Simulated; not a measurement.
Partial pair distribution functions of a relaxed model of amorphous Ti₂₄Si₂₄O₃, broadened by 0.06 Å; density 4.04 g/cm³. Method: PBE, scalar-relativistic without spin-orbit coupling (plane waves to 420 eV, PAW). The cell is metallic and was run without spin polarisation.

Preparation: random packing, a CHGNet melt and quench, and a DFT relaxation. O atoms were pushed apart under 1.9 Å during the dynamics, to hinder bonds among them. The hot cell was widened where its pressure passed 15 GPa and brought back towards the set density. It is the lowest in DFT energy of 2 quenches. It is a model cell: composition and starting density were chosen by hand, and all elements were melted together. No dispersion term was used. Its density started from a set value of 3.93 and ended at 4.04 g/cm³. Cooling (nominally 300 K/ps over its main leg) ran many orders faster than in experiment, which tends to leave more defects and strain. One small periodic cell is one sample of the glass; other quenches scatter about these values. Volume and shape were free in the relaxation. On a 2×2×2 Γ-centred mesh force components of up to 0.18 eV/Å stay, since the relaxation ran on one k-point at (1/4, 1/4, 1/4).

```json
[
 {"r (Å)": "2.15", "g Ti-Si": "0.00", "g Ti-Ti": "0.00", "g Si-Si": "0.00"},
 {"r (Å)": "2.25", "g Ti-Si": "0.02", "g Ti-Ti": "0.00", "g Si-Si": "0.30"},
 {"r (Å)": "2.35", "g Ti-Si": "0.43", "g Ti-Ti": "0.00", "g Si-Si": "2.05"},
 {"r (Å)": "2.45", "g Ti-Si": "2.00", "g Ti-Ti": "0.00", "g Si-Si": "2.72"},
 {"r (Å)": "2.55", "g Ti-Si": "4.77", "g Ti-Ti": "0.01", "g Si-Si": "2.02"},
 {"r (Å)": "2.65", "g Ti-Si": "5.88", "g Ti-Ti": "0.32", "g Si-Si": "1.75"},
 {"r (Å)": "2.75", "g Ti-Si": "3.72", "g Ti-Ti": "1.46", "g Si-Si": "1.08"},
 {"r (Å)": "2.85", "g Ti-Si": "2.47", "g Ti-Ti": "2.21", "g Si-Si": "0.85"},
 {"r (Å)": "2.95", "g Ti-Si": "1.47", "g Ti-Ti": "2.28", "g Si-Si": "0.50"},
 {"r (Å)": "3.05", "g Ti-Si": "0.63", "g Ti-Ti": "2.18", "g Si-Si": "0.13"},
 {"r (Å)": "3.15", "g Ti-Si": "0.49", "g Ti-Ti": "2.33", "g Si-Si": "0.38"},
 {"r (Å)": "3.25", "g Ti-Si": "0.16", "g Ti-Ti": "2.51", "g Si-Si": "0.84"},
 {"r (Å)": "3.35", "g Ti-Si": "0.05", "g Ti-Ti": "1.78", "g Si-Si": "0.67"},
 {"r (Å)": "3.45", "g Ti-Si": "0.21", "g Ti-Ti": "1.53", "g Si-Si": "0.60"},
 {"r (Å)": "3.55", "g Ti-Si": "0.21", "g Ti-Ti": "0.98", "g Si-Si": "1.24"},
 {"r (Å)": "3.65", "g Ti-Si": "0.28", "g Ti-Ti": "0.96", "g Si-Si": "1.56"},
 {"r (Å)": "3.75", "g Ti-Si": "0.31", "g Ti-Ti": "0.68", "g Si-Si": "1.24"},
 {"r (Å)": "3.85", "g Ti-Si": "0.18", "g Ti-Ti": "0.41", "g Si-Si": "0.74"},
 {"r (Å)": "3.95", "g Ti-Si": "0.37", "g Ti-Ti": "0.22", "g Si-Si": "1.19"},
 {"r (Å)": "4.05", "g Ti-Si": "0.67", "g Ti-Ti": "0.14", "g Si-Si": "1.81"},
 {"r (Å)": "4.15", "g Ti-Si": "0.85", "g Ti-Ti": "0.33", "g Si-Si": "1.19"},
 {"r (Å)": "4.25", "g Ti-Si": "1.12", "g Ti-Ti": "0.53", "g Si-Si": "0.71"},
 {"r (Å)": "4.35", "g Ti-Si": "1.30", "g Ti-Ti": "0.28", "g Si-Si": "0.86"},
 {"r (Å)": "4.45", "g Ti-Si": "1.16", "g Ti-Ti": "0.31", "g Si-Si": "0.76"}
]
```

Within 2.78 Å each Ti has 4.33 Si neighbours on average. This cutoff lies inside the first Ti-Si peak, which runs on to about 3.35 Å, so the full first shell holds more.
